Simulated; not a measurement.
KNbO3 (P4mm), PBEsol, rigid bands run with an electronic-structure code: N_c = 2.28e19 cm⁻³ at 300 K and an electron conductivity mass of 12.4 mₑ along z (a = (3.97, 0.00, 0.00) Å; b = (0.00, 3.97, 0.00) Å; c = (0.00, 0.00, 4.07) Å).

Problem. For 1e17 electrons per cm³ at 300 K, place the Fermi level, estimate the Seebeck coefficient of a parabolic band with constant τ, and give mobility and conductivity for τ = 10 fs.

Solution. The level lies k_BT ln(N_c/n) = 0.140 eV below the conduction-band minimum. S ≈ −(k_B/e)[ln(N_c/n) + 5/2] = -683 μV/K, against -675 μV/K from the full bands (mean over directions). μ = eτ/m = 1.42 cm²/(V·s) and σ = neμ = 0.0227 S/cm. τ is assumed, not computed.

Band transport and this doping are assumed; polarons and phonon drag are left out. Spin-orbit coupling is left out.
